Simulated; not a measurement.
Zr on a Ga site (middle of the slab) in a 2x2 cell of the 1x1 (10-10) surface of wurtzite GaN (cut with top plane Ga + N)

Host crystal: wurtzite GaN, with a band gap (PBE, scalar-relativistic without spin-orbit coupling).

Level of theory: PBE (plane waves to 420 eV, PAW).

Slab: 64 atoms, 9.3 Å thick at the start (thin: gaps and levels are the slab's own); k 3x2x1, smearing 0.01 eV, dipole-corrected; 16 atoms held, the rest relaxed; held to the start's symmetry, so lower structures may exist; spin-polarised, no spin-orbit, no U. The slab shows no gap over 0.04 eV on its mesh. The starting moment vanished.

* **formation energy against alpha gallium, hcp Zr**: -0.82 eV
* **change of the step from the bottom to the top vacuum level, against the clean slab**: 0.050 eV
* **energy released by relaxation**: 0.72 eV
* **largest move of a host atom**: 0.19 Å
